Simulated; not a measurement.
## Amorphous Si$_{24}$O$_{46}$F$_{4}$

A CHGNet melt-quench gave the starting glass, which DFT then relaxed. O and F atoms were pushed apart under 1.9 Å during the dynamics, to hinder bonds among them. It is the lowest in DFT energy of 2 quenches. It is a model cell: composition and starting density were chosen by hand, and all elements were melted together. No dispersion term was used.

These are PBE, scalar-relativistic without spin-orbit coupling (plane waves to 420 eV, PAW) values and carry that method's errors. Geometry, pressure, stress and energy are those of the PBE run. Its sampling: a 2×2×2 Γ-centred mesh; Fermi-Dirac width 0.02 eV; no spin polarisation. At PBE the levels at the filled edge of the gap are localised (band-tail or defect states), and the nearest spread-out levels lie 5.2 eV apart at the zone centre.

| Quantity | Result |
|---|---|
| Number of atoms in the cell | 74 |
| Density (volume relaxed, without dispersion) | 2.14 g/cm³ |
| Volume per atom | 15.56 Å³ |
| Pressure on a 2×2×2 Γ-centred mesh | 0.09 GPa |
| Largest force and stress component on that mesh (the relaxation ran on the zone centre alone) | 0.03 eV/Å and 2.3 GPa |
| Energy relative to alpha cristobalite + SiF4 (I-43m) (lowest mix at this level among the phases computed, not always the ambient ones) | 0.110 eV/atom |
| Level gap on a 2×2×2 Γ-centred mesh (PBE) | 4.10 eV |
| Level gap at the zone centre (PBE) | 4.10 eV |

Cut-offs for bonds: Si-Si 2.60 Å, Si-O 1.98 Å, Si-F 2.02 Å, O-O 1.58 Å, O-F 1.48 Å, F-F 1.37 Å. Two cations that share two anions don't count as bonded, nor two that share one unless they lie closer than Si-Si 2.38 Å.

```
Quantity                                                          Value
---------------------------------  ------------------------------------
Mean coordination of Si by anions            4.04 (23 with 4, 1 with 5)
Mean coordination of O                       2.02 (45 with 2, 1 with 3)
Mean coordination of F                                  1.00 (4 with 1)
Mean Si-O bond                     1.642 Å (spread 0.041 Å, 93 counted)
Mean Si-F bond                      1.594 Å (spread 0.009 Å, 4 counted)
```

Its density started from a set value of 2.17 g/cm³. The quench (nominally 150 K/ps over its main leg) was far faster than any real one, so the model tends to hold more defects than a real film. Values belong to this one cell and scatter from quench to quench. The volume was free in the relaxation, at fixed shape. Stress components on the final sampling reach 2.3 GPa.
